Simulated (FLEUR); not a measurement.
## Short convergence ladders for CuZn (P4mm, 2 atoms in the cell)

```
CELL_PARAMETERS angstrom
      2.94115     0.00000     0.00000
      0.00000     2.94115     0.00000
      0.00000     0.00000     2.94115
ATOMIC_POSITIONS crystal
  Zn 0.50000 0.50000 0.51700
  Cu 0.00000 0.00000 0.00000
```

Base method: FLEUR with PBE, all-electron FLAPW (FLEUR), scalar-relativistic valence.

Base settings: Kmax = 3.6 1/bohr; GmaxXC = 12.6 1/bohr; xcFunctional = pbe; jspins = 1; l_soc = F; mode = hist; fermiSmearingEnergy = 0.00367493 Htr; mesh (inpgen div1-3) = 5 5 5; inpgen gamma flag = false; Gmax = 12.6 1/bohr.

Core times come from one kind of shared machine, to one figure; runs under 30 s give none.

**Shifted k-point meshes**

Only quantities that move along the ladder and can be compared are tabulated.

These are the values that this program gave, and no reference: the default basis lacks the next d shell.

| kpt_div | free energy less the last step's (meV/atom) | largest difference of a force vector from the last step's (eV/Å) | core time / last (rough) |
|---|---|---|---|
| 2 2 2 | 1213.06 | 0.027 | – |
| 6 6 6 | -37.59 | 0.001 | – |
| 10 10 10 | 2.85 | 0.000 | 0.2 |
| 14 14 14 | 1.64 | 0.001 | 0.4 |
| 18 18 18 | -0.74 | 0.001 | 0.7 |
| 22 22 22 | 0.00 | 0.000 | 1 |

Coarsest kpt_div that holds the forces within 0.02 eV/Å of the last step, with all finer ones: 6 6 6; the step before is off by 0.027 eV/Å.

Coarsest kpt_div that holds the free energy within 2 meV/atom of the last step, with all finer ones: 14 14 14, at about 0.4 of the last step's time; the step before is off by 2.9 meV/atom.

**The k-point mesh at a smearing width of 0.3 eV**

In this ladder: fermiSmearingEnergy = 0.0110248 Htr; kpt_gamma = true.

Only quantities that move along the ladder and can be compared are tabulated.

These are the values that this program gave, and no reference: the default basis lacks the next d shell.

```tsv
kpt_div	free energy less the last step's (meV/atom)	largest difference of a force vector from the last step's (eV/Å)	core time / last (rough)
4 4 4	-33.80	0.012	–
6 6 6	17.73	0.002	0.1
12 12 12	-0.43	0.000	0.4
18 18 18	0.00	0.000	1
```

Coarsest kpt_div that holds the free energy within 5 meV/atom of the last step, with all finer ones: 12 12 12, at about 0.4 of the last step's time; the step before is off by 18 meV/atom.

Coarsest kpt_div that holds the forces within 0.005 eV/Å of the last step, with all finer ones: 6 6 6, at about 0.1 of the last step's time; the step before is off by 0.012 eV/Å.

**The mesh under tetrahedron occupations**

In this ladder: mode = tetra; fermiSmearingEnergy = 0.0001 Htr; kpt_gamma = true.

Only quantities that move along the ladder and can be compared are tabulated.

These are the values that this program gave, and no reference: the default basis lacks the next d shell.

```tsv
kpt_div	free energy less the last step's (meV/atom)	core time / last (rough)
5 5 5	161.15	–
7 7 7	98.57	0.1
11 11 11	35.73	0.1
17 17 17	8.26	0.4
21 21 21	0.00	1
```

Coarsest kpt_div that holds the free energy within 5 meV/atom: not settled: the last two steps still differ by 8.3 meV/atom, over half the tolerance, so the ladder does not show it.

On the base run: the starting cell has typed, rounded lattice constants, without a prior relaxation at this level. Its lattice was rescaled by up to half a per cent. One atom was moved a little off its site on purpose. Spin polarisation is off. Values depend on the basis (sphere radii, cutoffs, local orbitals), which need not be converged.

Left out of this page: 1 run of the series failed or unconverged.
